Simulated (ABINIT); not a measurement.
**Several settings converged on Nb (Im-3m, 1 atom in the cell)**

```yaml
crystal:
  lattice:
    - [-1.65825, 1.65825, 1.65825]
    - [1.65825, -1.65825, 1.65825]
    - [1.65825, 1.65825, -1.65825]
  atoms:
    - { symbol: Nb, position: [0.00000, 0.00000, 0.00000] }
```

Base method: PBE, norm-conserving pseudopotentials (PseudoDojo nc-sr-05 PBE standard) (plane waves; ABINIT).

Base settings: pseudos = [Nb.upf]; ecut = 41 Ha; occopt = 3; tsmear = 0.00367493 Ha; ngkpt = 8 8 8; nshiftk = 1; shiftk = 0 0 0; potentials = PseudoDojo nc-sr-05 PBE standard; nband = 12; kptopt = 1.

**The width of Fermi-Dirac smearing**

In this ladder: ngkpt = 13 13 13.

Narrow widths need finer meshes than wide ones, so the last steps can hold mesh noise.

Only quantities that move along the ladder and can be compared are tabulated; pressure and forces are left out, as mesh noise rules them at narrow widths.

```tsv
tsmear	free energy less the last step's (meV/atom)
0.0367493 Ha	-1795.89
0.0183747 Ha	-476.39
0.0110248 Ha	-183.27
0.00734986 Ha	-83.22
0.00367493 Ha	-16.99
0.00183747 Ha	0.00
```

Widest tsmear that holds the free energy within 5 meV/atom: not settled: the last two steps still differ by 17 meV/atom, over half the tolerance, so the ladder does not show it.

**The width of Gaussian smearing**

In this ladder: occopt = 7; ngkpt = 13 13 13.

Narrow widths need finer meshes than wide ones, so the last steps can hold mesh noise.

Only quantities that move along the ladder and can be compared are tabulated; pressure and forces are left out, as mesh noise rules them at narrow widths.

| tsmear | free energy less the last step's (meV/atom) |
|---|---|
| 0.0367493 Ha | -304.80 |
| 0.0183747 Ha | -83.86 |
| 0.0110248 Ha | -29.48 |
| 0.00734986 Ha | -11.56 |
| 0.00367493 Ha | -1.83 |
| 0.00183747 Ha | 0.00 |

Widest tsmear that holds the free energy within 5 meV/atom of the last step, with all finer ones: 0.00367493 Ha; the step before is off by 12 meV/atom.

**The width of Methfessel-Paxton smearing**

In this ladder: occopt = 6; ngkpt = 13 13 13.

Narrow widths need finer meshes than wide ones, so the last steps can hold mesh noise.

Only quantities that move along the ladder and can be compared are tabulated; pressure and forces are left out, as mesh noise rules them at narrow widths.

| tsmear | free energy less the last step's (meV/atom) |
|---|---|
| 0.0367493 Ha | -20.48 |
| 0.0183747 Ha | -1.50 |
| 0.0110248 Ha | 2.43 |
| 0.00734986 Ha | 2.17 |
| 0.00367493 Ha | 0.26 |
| 0.00183747 Ha | 0.00 |

Widest tsmear that holds the free energy within 5 meV/atom of the last step, with all finer ones: 0.0183747 Ha; the step before is off by 20 meV/atom.

Two neighbours can agree and both be off: 0.0110248 Ha and 0.00734986 Ha differ by 0.26 meV/atom in the free energy, yet lie about 2.2 meV/atom from the last step.

On the base run: the starting cell has typed, rounded lattice constants, without a prior relaxation at this level. Its lattice was rescaled by up to half a per cent. Spin polarisation is off.

Left out of this page: 6 runs of the series outside the window shown, repeating another row's setting, or not comparable.
